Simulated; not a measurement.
The (000-1) surface of wurtzite ZnO, O-terminated, 2x2 O vacancy (bottom of the slab: 2 H on 4 bottom sites)

Method: r2SCAN, at the PBE geometry (plane waves to 500 eV, PAW).

Set-up: 41 atoms, about 13 Å thick with caps and adatoms (thin: gaps and levels are the slab's own); mesh 4x4x1; 0.025 eV smearing; dipole correction on; single point; on the structure that PBE left under its start's symmetry; no spin, no spin-orbit, no U. It is one candidate, not shown to be the stable structure of the face.

The gap of the slab on its k-mesh comes out as 0.40 eV and the highest filled level below the top vacuum level is 5.94 eV. The cost comes out as about 8 core-minutes (a rough figure).
